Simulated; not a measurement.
# bcc W (0 0 1) on tetragonal HfO2 (0 0 1), 2 La on Hf sites of the substrate and one O taken out at each interface (film strained to the substrate, started from cuts of the bulks and a machine-learned relaxation; slabs La4Hf20O38 and W30, which can lie off the formulas)

A periodic stack without vacuum, bcc W (0 0 1) on tetragonal HfO2 (0 0 1), 2 La on Hf sites of the substrate and one O taken out at each interface (film strained to the substrate, started from cuts of the bulks and a machine-learned relaxation; slabs La4Hf20O38 and W30, which can lie off the formulas): substrate slab La4Hf20O38, film W30, surface cells [[0, 2], [-2, 0]] and [[-2, 1], [-1, -2]], film strained by +1.2 and +1.2 %, outermost planes Hf/Hf and W/W as cut, which need not be the usual terminations and can put a slab off its formula.

The start was prepared with a machine-learned potential, and the result is one local minimum, with the in-plane cell held and forces under 0.04 eV/Å; the film can end far from its bulk form.

All values below come from PBE (plane waves to 420 eV, PAW). Scalar-relativistic, without spin–orbit coupling; the runs are not spin-polarised. Its k-point mesh 4×4×1, Fermi–Dirac width 0.05 eV.

The interface area comes out as 52.0 Å² and the period is 26.02 Å. The heights between the nearest atoms of the two slabs at the two interfaces comes out as 1.68 and 1.93 Å. The La–W contacts across the interfaces within 1.22 times the sum of covalent radii is 21, mean 3.51 Å. The Hf–W contacts across the interfaces within 1.22 times the sum of covalent radii is 17, mean 3.10 Å and the O–W contacts across the interfaces within 1.22 times the sum of covalent radii comes out as 1, mean 2.07 Å.

```xyz
92
Lattice="7.2087 -0.0001 0.0392 -0.0001 7.2087 0.0382 1.3453 -0.1606 26.0318" Properties=species:S:1:pos:R:3 pbc="T T T"
La     1.6162     1.1197     1.0159
Hf     4.9407     1.7789     0.7502
Hf     2.9952     5.1867     0.8118
La     6.2622     5.1140     1.1188
Hf     7.4260     2.9956     3.9656
Hf     4.1351     3.0644     3.6851
Hf     7.7947    -0.7330     3.8081
Hf     3.8138    -0.4286     3.8362
O      7.5917     1.1873     3.0871
O      3.8543     1.3246     2.6454
O      7.7470     4.6596     2.8536
O      4.0105     4.9063     2.7917
O      5.7863     2.9588     2.2928
O      2.1912    -0.6932     2.3956
O      4.3740    -0.3226     0.7196
Hf     2.3021     1.7478     6.2642
Hf     5.6654     1.9405     6.7340
Hf     2.0625     5.5766     6.7400
Hf     5.8072     5.3438     6.2854
Hf     6.9184     3.7888     9.4403
Hf     3.4818     3.5380     8.9323
Hf     7.1101    -0.0667     9.0050
Hf     3.2412     0.1163     9.4273
O      7.4994     1.9471     5.8393
O      4.1670     1.4101     5.3057
O      7.7055     5.0812     5.4687
O      3.8472     5.4994     5.6567
O      6.7856     1.9434     8.5815
O      3.8190     1.6684     7.9650
O      7.4460     5.2862     8.0722
O      3.2699     5.5490     8.4646
O      2.2296     2.9535     4.3979
O      5.6474     3.4778     5.0099
O      2.0603    -0.0956     5.0425
O      5.8042    -0.7309     4.2111
O      2.3125     3.5691     7.1403
O      5.3327     3.8404     7.6439
O      1.7222     0.2434     7.6928
O      5.9419    -0.0597     7.1138
Hf     1.6704     2.3655    11.7212
Hf     4.9463     2.4953    11.8968
Hf     1.4185     6.2798    12.2590
Hf     5.3381     5.9283    11.6605
La     6.8061     4.2156    14.7187
Hf     3.1271     4.1615    14.2092
Hf     8.3812     1.1134    15.2598
La     4.7532     0.1939    14.7174
O      6.8959     2.7133    11.3615
O      3.5073     2.0047    10.5623
O      7.1856     5.6286    10.6913
O      3.2516     6.1478    11.2045
O      3.3094     2.3231    13.2289
O      6.7604     5.9949    13.2612
O      2.7781     6.1444    13.8820
O      1.6805     3.5424     9.8880
O      5.0015     4.0901    10.3053
O      1.3658     0.5413    10.4203
O      5.2537    -0.1121     9.8107
O      1.5296     4.1643    12.8106
O      4.8801     4.2909    13.0093
O      1.0895     0.9515    13.1014
O      5.1995     0.5973    12.4451
W      6.8289     4.0443    18.4838
W      1.0553     1.1609    18.4861
W      3.9678     2.5960    18.5449
W      5.4088     6.9336    18.5044
W      2.4919     5.4888    18.5576
W      6.1746     1.9048    17.0373
W      7.5487     6.2291    17.1070
W      3.1685     0.4508    17.1545
W      4.4276     4.7042    17.0067
W      1.9566     3.3650    16.9185
W      6.8161     4.0193    21.6772
W      8.2688     1.1464    21.6732
W      3.9362     2.5950    21.6776
W      5.3687     6.9119    21.6767
W      2.4807     5.4758    21.6669
W      6.1094     1.8774    20.1448
W      7.5288     6.1893    20.1700
W      3.2209     0.4458    20.1448
W      4.6669     4.7601    20.1278
W      1.7762     3.3229    20.1047
W      6.7459     3.8835    24.7135
W      8.2173     1.0823    24.7118
W      3.9835     2.7012    24.8280
W      5.3710     6.8656    24.7513
W      2.4603     5.5533    24.7505
W      6.0939     1.8362    23.3017
W      7.5043     6.1636    23.3094
W      3.2190     0.4492    23.2896
W      4.6107     4.7478    23.3114
W      1.7741     3.3117    23.2814
```
